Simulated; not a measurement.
The parent structure is Cr in the bcc (W type) structure (space group Im-3m, No. 229; a = 2.848 Å; non-magnetic).

Computed with PBE (PAW; 420 eV plane waves; without spin-orbit coupling), earlier PAW set.

One change was made to it. Results:

```json
[
 {"quantity": "shortest interatomic distance", "base": "2.466 Å", "after": "2.757 Å"},
 {"quantity": "density", "base": "7.48 g/cm³", "after": "18.92 g/cm³"}
]
```

Question: Name the change that was made.
A. Cr → V
B. Cr → Y
C. Cr → W

Answer: C, Cr → W. For comparison, the shortest interatomic distance in the other runs: Cr → V gives 2.596 Å; Cr → Y gives 3.500 Å.

Stability against distortions was not tested. As relaxed here, Y is a hypothetical phase, not in the database extracts checked. Seeded moments were not kept for the base and Cr → V. All final runs are without spin polarisation. Y has a high density of states at the Fermi level and may be magnetic at this level. Real Cr is antiferromagnetic at low temperature and ambient pressure, an order that this cell doesn't hold.
